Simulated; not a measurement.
Start from CdTe in the zinc blende structure (space group F-43m, No. 216; a = 6.4892 Å).

Perturbation: cell and atoms relaxed at a pressure of 0.3 GPa.

Levels (PAW): PBEsol (420 eV, without spin-orbit coupling); HSE06 (420 eV, no spin-orbit coupling).

The geometry is relaxed with PBEsol.

```
Property           Value
---------------  -------
PBEsol band gap  0.67 eV
```

With HSE06 at the same geometry, the band gap rises by 0.98 eV to 1.65 eV.

Single points use the geometry relaxed with PBEsol. Spin-orbit coupling, missing from the scalar runs, can matter with Te. Load acts through the strain it causes; cell and atoms are relaxed under it. No phonon test of stability was made.
